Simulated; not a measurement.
Here is the system:

```
CELL_PARAMETERS angstrom
      0.00000     2.70430     2.70430
      2.70430     0.00000     2.70430
      2.70430     2.70430     0.00000
ATOMIC_POSITIONS crystal
  Si 0.00000 0.00000 0.00000
  Si 0.25000 0.25000 0.25000
```

Calculation: r2SCAN, finite-displacement electron-phonon coupling, linearised Boltzmann equation (plane waves, PAW, scalar-relativistic). Condition of this run: hydrostatic pressure 2 GPa (the target of the relaxation). How the cell was made: relaxed with this functional, without spin-orbit coupling, then loaded as said.

Task: What phonon-limited electron drift mobility does this give at 300 K?

Result: 1550 cm²/(V·s).

Scattering by harmonic phonons alone: no impurities, screening or carrier-carrier scattering, bands fixed at 0 K. At 300 K a fine mesh of 51×51×51 gives 1559 cm²/(V·s), and the 102×102×102 used here 1546. The mesh was bound by memory.
